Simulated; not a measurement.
Consider this model of liquid or glassy (it is in mid-quench) Ti$_{40}$O$_{78}$. The frame is taken from the quench, at a set temperature of 1170 K (mean kinetic temperature of the ramp that ends there 1358 K), run with the CHGNet potential and a short-range wall. O atoms were pushed apart under 1.9 Å during the dynamics, to hinder bonds among them. The volume is set by the preparation, not predicted. It is a model cell: composition and starting density were chosen by hand, and all elements were melted together. Formal charges leave 4 electrons over. Levels lie close to the Fermi energy in this frame, and no moments were tried. The stretch lasted under a few ps.

```yaml
crystal:
  lattice:
    - [11.18407, 0.00000, 0.00000]
    - [0.00000, 11.18407, 0.00000]
    - [0.00000, 0.00000, 11.18407]
  atoms:
    - { symbol: Ti, position: [0.46868, 0.38360, 0.53465] }
    - { symbol: Ti, position: [0.78016, 0.51954, 0.38555] }
    - { symbol: Ti, position: [0.17765, 0.39428, 0.23235] }
    - { symbol: Ti, position: [0.92516, 0.75578, 0.40010] }
    - { symbol: Ti, position: [0.89731, 0.41192, 0.76692] }
    - { symbol: Ti, position: [0.42484, 0.73088, 0.99517] }
    - { symbol: Ti, position: [0.74174, 0.09533, 0.95468] }
    - { symbol: Ti, position: [0.29506, 0.76583, 0.71828] }
    - { symbol: Ti, position: [0.17047, 0.34783, 0.67523] }
    - { symbol: Ti, position: [0.68988, 0.53519, 0.68071] }
    - { symbol: Ti, position: [0.25013, 0.01709, 0.66074] }
    - { symbol: Ti, position: [0.66029, 0.95635, 0.42056] }
    - { symbol: Ti, position: [0.03465, 0.98153, 0.03291] }
    - { symbol: Ti, position: [0.69677, 0.15264, 0.22934] }
    - { symbol: Ti, position: [0.01405, 0.63685, 0.65929] }
    - { symbol: Ti, position: [0.90755, 0.33379, 0.24098] }
    - { symbol: Ti, position: [0.59714, 0.08440, 0.66347] }
    - { symbol: Ti, position: [0.89889, 0.64572, 0.13365] }
    - { symbol: Ti, position: [0.17110, 0.18014, 0.39131] }
    - { symbol: Ti, position: [0.05266, 0.45797, 0.45913] }
    - { symbol: Ti, position: [0.16431, 0.82025, 0.22996] }
    - { symbol: Ti, position: [0.50150, 0.24203, 0.85927] }
    - { symbol: Ti, position: [0.75976, 0.26599, 0.52040] }
    - { symbol: Ti, position: [0.60971, 0.69137, 0.37198] }
    - { symbol: Ti, position: [0.33232, 0.01055, 0.09753] }
    - { symbol: Ti, position: [0.27593, 0.60711, 0.41827] }
    - { symbol: Ti, position: [0.18795, 0.14338, 0.88078] }
    - { symbol: Ti, position: [0.95994, 0.12551, 0.73503] }
    - { symbol: Ti, position: [0.33674, 0.51290, 0.76922] }
    - { symbol: Ti, position: [0.39689, 0.47006, 0.03105] }
    - { symbol: Ti, position: [0.11030, 0.71309, 0.95962] }
    - { symbol: Ti, position: [0.42246, 0.25701, 0.26384] }
    - { symbol: Ti, position: [0.69605, 0.87570, 0.10301] }
    - { symbol: Ti, position: [0.60382, 0.59474, 0.13049] }
    - { symbol: Ti, position: [0.36589, 0.87476, 0.40769] }
    - { symbol: Ti, position: [0.63888, 0.82461, 0.80740] }
    - { symbol: Ti, position: [0.43022, 0.97935, 0.81670] }
    - { symbol: Ti, position: [0.09440, 0.42050, 0.97587] }
    - { symbol: Ti, position: [0.72240, 0.40101, 0.00594] }
    - { symbol: Ti, position: [0.97748, 0.99386, 0.51547] }
    - { symbol: O, position: [0.61318, 0.76624, 0.20142] }
    - { symbol: O, position: [0.57854, 0.72100, 0.96680] }
    - { symbol: O, position: [0.35828, 0.39726, 0.19594] }
    - { symbol: O, position: [0.06001, 0.34022, 0.34984] }
    - { symbol: O, position: [0.64589, 0.05679, 0.09270] }
    - { symbol: O, position: [0.78747, 0.68771, 0.33652] }
    - { symbol: O, position: [0.04524, 0.09259, 0.40062] }
    - { symbol: O, position: [0.47978, 0.98484, 0.41367] }
    - { symbol: O, position: [0.99627, 0.74144, 0.26406] }
    - { symbol: O, position: [0.66665, 0.95181, 0.69506] }
    - { symbol: O, position: [0.41980, 0.04602, 0.67324] }
    - { symbol: O, position: [0.88090, 0.06772, 0.05111] }
    - { symbol: O, position: [0.39950, 0.50481, 0.46366] }
    - { symbol: O, position: [0.24625, 0.20010, 0.72568] }
    - { symbol: O, position: [0.64192, 0.35009, 0.47200] }
    - { symbol: O, position: [0.25701, 0.93394, 0.80616] }
    - { symbol: O, position: [0.79704, 0.38289, 0.63572] }
    - { symbol: O, position: [0.52179, 0.23614, 0.69536] }
    - { symbol: O, position: [0.02606, 0.08805, 0.89011] }
    - { symbol: O, position: [0.18602, 0.06004, 0.04224] }
    - { symbol: O, position: [0.69118, 0.97445, 0.27181] }
    - { symbol: O, position: [0.17666, 0.71079, 0.11198] }
    - { symbol: O, position: [0.29978, 0.92314, 0.23403] }
    - { symbol: O, position: [0.69915, 0.69830, 0.71563] }
    - { symbol: O, position: [0.90590, 0.58177, 0.75999] }
    - { symbol: O, position: [0.58262, 0.24360, 0.26604] }
    - { symbol: O, position: [0.85649, 0.36910, 0.41226] }
    - { symbol: O, position: [0.44834, 0.71551, 0.36734] }
    - { symbol: O, position: [0.40770, 0.90570, 0.99592] }
    - { symbol: O, position: [0.40823, 0.12442, 0.17759] }
    - { symbol: O, position: [0.63911, 0.80729, 0.47923] }
    - { symbol: O, position: [0.88959, 0.11147, 0.57577] }
    - { symbol: O, position: [0.25650, 0.73307, 0.90556] }
    - { symbol: O, position: [0.91574, 0.40708, 0.93102] }
    - { symbol: O, position: [0.00558, 0.59251, 0.01555] }
    - { symbol: O, position: [0.07128, 0.93853, 0.18737] }
    - { symbol: O, position: [0.04076, 0.38683, 0.14042] }
    - { symbol: O, position: [0.18227, 0.56353, 0.54587] }
    - { symbol: O, position: [0.34941, 0.37871, 0.66436] }
    - { symbol: O, position: [0.22086, 0.47169, 0.07067] }
    - { symbol: O, position: [0.72549, 0.90766, 0.93201] }
    - { symbol: O, position: [0.80790, 0.13276, 0.80539] }
    - { symbol: O, position: [0.64130, 0.52438, 0.28807] }
    - { symbol: O, position: [0.16825, 0.46980, 0.82376] }
    - { symbol: O, position: [0.56943, 0.43395, 0.69701] }
    - { symbol: O, position: [0.58160, 0.07486, 0.85225] }
    - { symbol: O, position: [0.37271, 0.11365, 0.91053] }
    - { symbol: O, position: [0.01124, 0.78975, 0.54608] }
    - { symbol: O, position: [0.77235, 0.31145, 0.13461] }
    - { symbol: O, position: [0.16424, 0.27448, 0.95401] }
    - { symbol: O, position: [0.12932, 0.72282, 0.72982] }
    - { symbol: O, position: [0.02326, 0.45643, 0.63413] }
    - { symbol: O, position: [0.68038, 0.10561, 0.52085] }
    - { symbol: O, position: [0.25488, 0.03791, 0.47270] }
    - { symbol: O, position: [0.21555, 0.75117, 0.36560] }
    - { symbol: O, position: [0.39504, 0.34527, 0.92754] }
    - { symbol: O, position: [0.41398, 0.58017, 0.87901] }
    - { symbol: O, position: [0.37829, 0.64398, 0.66882] }
    - { symbol: O, position: [0.55537, 0.44239, 0.09113] }
    - { symbol: O, position: [0.84201, 0.79617, 0.14577] }
    - { symbol: O, position: [0.01384, 0.84371, 0.96751] }
    - { symbol: O, position: [0.73175, 0.48848, 0.84747] }
    - { symbol: O, position: [0.81013, 0.19515, 0.33651] }
    - { symbol: O, position: [0.86436, 0.91782, 0.42398] }
    - { symbol: O, position: [0.30337, 0.86514, 0.56219] }
    - { symbol: O, position: [0.22763, 0.23617, 0.24267] }
    - { symbol: O, position: [0.64857, 0.26660, 0.93867] }
    - { symbol: O, position: [0.06767, 0.01547, 0.65803] }
    - { symbol: O, position: [0.46051, 0.81327, 0.78168] }
    - { symbol: O, position: [0.92000, 0.59199, 0.48007] }
    - { symbol: O, position: [0.01249, 0.27669, 0.74957] }
    - { symbol: O, position: [0.88608, 0.49085, 0.24229] }
    - { symbol: O, position: [0.18811, 0.54100, 0.29471] }
    - { symbol: O, position: [0.15714, 0.29223, 0.51170] }
    - { symbol: O, position: [0.40290, 0.62578, 0.10932] }
    - { symbol: O, position: [0.39597, 0.26795, 0.42456] }
    - { symbol: O, position: [0.65954, 0.58007, 0.50634] }
    - { symbol: O, position: [0.76803, 0.57061, 0.06512] }
```

The numbers are results of PBE, scalar-relativistic without spin-orbit coupling (plane waves to 420 eV, PAW), not measurements. Sampling: the zone centre alone; Fermi-Dirac width 0.1 eV; no spin polarisation. One k-point is coarse where levels lie close to the Fermi energy, as here: forces can move by some tenths of an eV/Å on a denser mesh.

Q: What static pressure (without the ions' kinetic part) does the frame have on this sampling and cutoff?

A: 5.04 GPa

Q: List the forces that the calculation returns.

A: 
| atom | Fx | Fy | Fz |
|---|---|---|---|
| Ti1 | 0.28 | -1.12 | 0.46 |
| Ti2 | -0.58 | -0.24 | 1.54 |
| Ti3 | 1.95 | -0.31 | -3.55 |
| Ti4 | -0.80 | 0.49 | 2.72 |
| Ti5 | 0.12 | 1.45 | 1.07 |
| Ti6 | -2.27 | 1.63 | -2.88 |
| Ti7 | 0.32 | -0.86 | -0.24 |
| Ti8 | -0.68 | 1.43 | 0.12 |
| Ti9 | 0.24 | -1.04 | -0.68 |
| Ti10 | -0.60 | -0.98 | 0.59 |
| Ti11 | -0.78 | 1.18 | -4.71 |
| Ti12 | -0.49 | 0.46 | 2.56 |
| Ti13 | -2.54 | 3.08 | 1.60 |
| Ti14 | 2.23 | -0.50 | -1.24 |
| Ti15 | 0.85 | 0.91 | -3.30 |
| Ti16 | -0.44 | -0.56 | 0.94 |
| Ti17 | -1.73 | 2.11 | 0.17 |
| Ti18 | 0.00 | -0.44 | 0.96 |
| Ti19 | 2.59 | -1.31 | 1.50 |
| Ti20 | -0.82 | 1.47 | 2.27 |
| Ti21 | -1.16 | -1.86 | -1.31 |
| Ti22 | 0.34 | -1.92 | -0.85 |
| Ti23 | 1.04 | -0.25 | -2.47 |
| Ti24 | -0.29 | -0.84 | 0.95 |
| Ti25 | 0.66 | 1.06 | 0.08 |
| Ti26 | 0.59 | -0.13 | 0.03 |
| Ti27 | 1.31 | -0.35 | 1.03 |
| Ti28 | -1.36 | -0.21 | 0.90 |
| Ti29 | -1.30 | -1.24 | -2.76 |
| Ti30 | -1.84 | -1.18 | 2.06 |
| Ti31 | -0.22 | -0.20 | 0.75 |
| Ti32 | -1.92 | 1.79 | 0.51 |
| Ti33 | 1.20 | 0.00 | 1.31 |
| Ti34 | 1.25 | 0.65 | 0.60 |
| Ti35 | -0.45 | 1.39 | -0.03 |
| Ti36 | 0.55 | -2.20 | -1.46 |
| Ti37 | -0.03 | -0.04 | 4.02 |
| Ti38 | -0.91 | 0.47 | 0.41 |
| Ti39 | 0.71 | 2.09 | -2.12 |
| Ti40 | 0.42 | -0.45 | -1.46 |
| O41 | -0.55 | -0.79 | -0.50 |
| O42 | 1.83 | 0.12 | 0.56 |
| O43 | 1.53 | -0.42 | 0.39 |
| O44 | -0.60 | -0.84 | -2.17 |
| O45 | 0.13 | -0.14 | -1.19 |
| O46 | -0.54 | -0.43 | -0.25 |
| O47 | -1.64 | -0.97 | -0.49 |
| O48 | 1.59 | -1.06 | -0.08 |
| O49 | 2.31 | -1.30 | -0.39 |
| O50 | 0.57 | -3.59 | 0.63 |
| O51 | 0.71 | -0.37 | -1.60 |
| O52 | -0.69 | -0.31 | -0.29 |
| O53 | 0.72 | -0.21 | -0.29 |
| O54 | -1.85 | -1.84 | 0.29 |
| O55 | -2.05 | -0.20 | 0.33 |
| O56 | 0.12 | 1.02 | -1.39 |
| O57 | -0.39 | -0.17 | 0.83 |
| O58 | 0.78 | -0.42 | 0.69 |
| O59 | 1.40 | -0.64 | -1.26 |
| O60 | 0.42 | -0.40 | -0.67 |
| O61 | 0.39 | 0.05 | -1.03 |
| O62 | 0.14 | 1.27 | -0.31 |
| O63 | 0.92 | -0.47 | 0.50 |
| O64 | -1.16 | 2.04 | 1.69 |
| O65 | 0.14 | 0.91 | 0.06 |
| O66 | -0.41 | 1.08 | 0.61 |
| O67 | 1.17 | 1.34 | 1.02 |
| O68 | -1.95 | 0.97 | 0.75 |
| O69 | 0.79 | -1.19 | 0.75 |
| O70 | 0.40 | -1.29 | -1.24 |
| O71 | 0.39 | 1.38 | -0.20 |
| O72 | -0.36 | 1.06 | 0.92 |
| O73 | 2.46 | -0.19 | -0.79 |
| O74 | 0.46 | -1.56 | 0.28 |
| O75 | 0.20 | 0.57 | -0.20 |
| O76 | -1.20 | 1.44 | -0.16 |
| O77 | -1.20 | -1.69 | -0.79 |
| O78 | -0.80 | -0.20 | -1.32 |
| O79 | -1.23 | 1.29 | -0.31 |
| O80 | 0.11 | 0.49 | -1.65 |
| O81 | -0.09 | -0.16 | 0.45 |
| O82 | 0.51 | 0.06 | -0.42 |
| O83 | -0.67 | 1.52 | -1.38 |
| O84 | 1.24 | 0.42 | -0.95 |
| O85 | -1.07 | 2.16 | -1.08 |
| O86 | -0.96 | -0.04 | -0.47 |
| O87 | -0.60 | 0.87 | 0.08 |
| O88 | -0.75 | 0.01 | -0.26 |
| O89 | 0.91 | -1.27 | 0.37 |
| O90 | -0.29 | 0.55 | 0.25 |
| O91 | -0.08 | -0.49 | 0.90 |
| O92 | 0.38 | -0.67 | -0.35 |
| O93 | -0.84 | -0.06 | -0.51 |
| O94 | -0.87 | 1.96 | -0.23 |
| O95 | 0.83 | 0.93 | 2.07 |
| O96 | 0.08 | 0.64 | -0.78 |
| O97 | 1.96 | 0.26 | 4.34 |
| O98 | -0.82 | -1.60 | -0.38 |
| O99 | 0.87 | -0.29 | -1.87 |
| O100 | -2.36 | 1.51 | -2.57 |
| O101 | 0.03 | -1.63 | -1.61 |
| O102 | -0.35 | -1.54 | -0.23 |
| O103 | 0.19 | -1.00 | -0.81 |
| O104 | -0.86 | -0.45 | -0.01 |
| O105 | 0.12 | -1.90 | 2.95 |
| O106 | -0.46 | -1.46 | 1.30 |
| O107 | 0.01 | -0.42 | 0.10 |
| O108 | 1.33 | -0.27 | 0.86 |
| O109 | 1.31 | 0.81 | 0.71 |
| O110 | 1.38 | -1.01 | -0.03 |
| O111 | 0.54 | 0.12 | -0.57 |
| O112 | -0.30 | 2.38 | 0.16 |
| O113 | -0.36 | 0.36 | 2.70 |
| O114 | 0.38 | 1.44 | 3.03 |
| O115 | 1.62 | 0.16 | 1.17 |
| O116 | 0.56 | 0.40 | 0.90 |
| O117 | 0.84 | -0.27 | -0.33 |
| O118 | -1.80 | 0.21 | 0.71 |
(forces in eV/Å)
